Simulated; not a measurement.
Base system: AgI in the wurtzite structure (space group P6_3mc, No. 186; a = 4.560 Å, c = 7.451 Å). Axes: x lies along a and z along c of the hexagonal cell.

Computed with plane-wave PAW DFT at the PBEsol level (unnamed code 420 eV), no spin-orbit coupling, earlier PAW set.

Strains are applied to the cell and any free atomic positions relax; under biaxial strain the out-of-plane vector relaxes too.

One change was made to it. Results:

```json
[
 {"quantity": "shortest interatomic distance", "base": "2.792 Å", "after": "2.849 Å"},
 {"quantity": "gap character", "base": "direct at Γ", "after": "direct at Γ"},
 {"quantity": "valence-band top at Γ (three highest levels, from the VBM)", "base": "0.00, 0.00, -0.07 eV", "after": "0.00, 0.00, -0.14 eV"}
]
```

Question: Name the change that was made.
A) biaxial strain −0.27 %, plane normal [001], relaxed out of plane
B) uniaxial strain ε_yy = +4.02 %
C) uniaxial strain ε_zz = +5.88 %
D) biaxial strain +0.44 %, plane normal [001], relaxed out of plane
E) biaxial strain −1.53 %, plane normal [001], relaxed out of plane

Answer: C, uniaxial strain ε_zz = +5.88 %. For comparison, the valence-band top at Γ in the other runs: biaxial strain −1.53 %, plane normal [001], relaxed out of plane gives 0.00, 0.00, -0.10 eV; biaxial strain +0.44 %, plane normal [001], relaxed out of plane gives 0.00, 0.00, -0.07 eV; uniaxial strain ε_yy = +4.02 % gives 0.00, -0.07, -0.09 eV; biaxial strain −0.27 %, plane normal [001], relaxed out of plane gives 0.00, 0.00, -0.08 eV.

Spin-orbit coupling, missing from the scalar runs, can matter with I. No phonon test of stability was made. Labels are those of the standard path for the cell's own space group.
